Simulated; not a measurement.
fcc Al (0 0 1) on zinc-blende GaP (0 0 1) (film strained to the substrate, started from cuts of the bulks and a machine-learned relaxation)

A periodic stack without vacuum, fcc Al (0 0 1) on zinc-blende GaP (0 0 1) (film strained to the substrate, started from cuts of the bulks and a machine-learned relaxation): substrate slab Ga6P5, film Al12, surface cells [[1, 0], [1, 1]] and [[0, -1], [2, 1]], film strained by -3.7 and -3.7 %, outermost planes Ga/Ga and Al/Al as cut, which need not be the usual terminations and can put a slab off its formula.

The start was prepared with a machine-learned potential, and the result is one local minimum, with the in-plane cell held and forces under 0.04 eV/Å; the film can end far from its bulk form.

Calculation: PBE (plane waves to 420 eV, PAW). No spin–orbit coupling; the runs are not spin-polarised; PBE gaps are too small against experiment. Its k-point mesh 8×8×1, Fermi–Dirac width 0.05 eV.

The interface area comes out as 15.2 Å². The period is 28.39 Å. The gaps between the outermost planes at the two interfaces is 1.91 and 1.92 Å and the Al–Ga contacts across the interfaces within 1.22 times the sum of covalent radii is 8, mean 2.80 Å. The hole barrier (PBE) comes out as 0.63 eV. The electron barrier (PBE) is 0.94 eV.

```
Al12Ga6P5
1.0
    3.89417    -0.00041     0.02330
   -0.00015     3.89305     0.15356
    1.79470     2.75504    28.53669
Ga P Al
6 5 12
Direct
  0.93900   0.04534   0.13486
  0.48696   0.64654   0.03529
  0.84226   0.85212   0.32871
  0.39096   0.44833   0.23180
  0.73997   0.65944   0.52511
  0.29305   0.25680   0.42564
  0.96210   0.59434   0.08598
  0.86659   0.40022   0.28025
  0.41466   0.99663   0.18339
  0.76809   0.20940   0.47450
  0.31771   0.80487   0.37714
  0.66285   0.51904   0.67015
  0.16372   0.02035   0.66876
  0.20465   0.59631   0.59246
  0.70058   0.08950   0.59911
  0.58792   0.37167   0.81756
  0.08860   0.87315   0.81621
  0.12550   0.44628   0.74291
  0.62490   0.94540   0.74396
  0.51379   0.21797   0.96777
  0.01748   0.72580   0.96118
  0.05134   0.29714   0.89137
  0.55217   0.79820   0.89028
```
